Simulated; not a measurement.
**PbTe (within 0.1 Å of P6₃/mmc, No. 194, 8 atoms in the cell; start mp-2517816; a hypothetical nearly hexagonal cell relaxed at zero pressure, not PbTe's stable rocksalt phase): properties by level of theory**

```csv
level (code),cohesive energy (eV/atom),band gap (eV)
LDA,3.84,0.00
PBEsol,3.41,0.00
r²SCAN,3.01,0.38
r²SCAN+rVV10,3.25,0.34
```

Computed values are for a static lattice. Spin–orbit coupling is included only where a level's name says +SOC; with heavier elements it mostly lowers gaps and can invert bands. A gap of zero means that the bands touch or overlap; how far they overlap is not shown.  Band gaps of LDA and PBEsol are at the PBEsol cell, those of r²SCAN and r²SCAN+rVV10 at the level's own equilibrium cell. Cutoffs and k meshes differ between the levels. The program's density-functional and Hartree–Fock values are scalar-relativistic unless marked +SOC, with PAW data made under PBE.

Caveats: the relaxation could not lower the start's symmetry, so the cell can be a saddle point above a distorted one (LDA, PBEsol, r²SCAN, r²SCAN+rVV10). The program's density-functional and Hartree–Fock values are scalar-relativistic unless marked +SOC, with PAW data made under PBE.

Unless a cell is named, each level is at its own relaxed cell (LDA 32.92, PBEsol 33.95, r²SCAN 35.43, r²SCAN+rVV10 34.69 Å³/atom).

Free atoms are spin-polarised, in the lowest state found; at levels without +SOC their spin–orbit coupling is left out.

A start named mp-… is a Materials Project structure, which need not be a measured phase.

The program is a code for electronic structure.
